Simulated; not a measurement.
**YGe2 (model structure, started from the Al2Cu type, P4/mmm, No. 123, 3 atoms in the cell of the a and c below; run in a doubled cell of 6 atoms): properties by level of theory**

| level (code) | lattice parameter a (Å) | lattice parameter c (Å) |
|---|---|---|
| PBE | 3.982 | 4.462 |
| PBEsol | 3.914 | 4.417 |
| PBE-D3(BJ) | 3.925 | 4.427 |

The program's density-functional and Hartree–Fock values are scalar-relativistic unless marked +SOC, with PAW data made under PBE.

Static lattice: no zero-point or thermal effects.

A model structure was made by putting elements into a prototype or built by hand; it is no filed structure, need not be a known phase, and can be a saddle point held by its symmetry.

The program is a first-principles code.
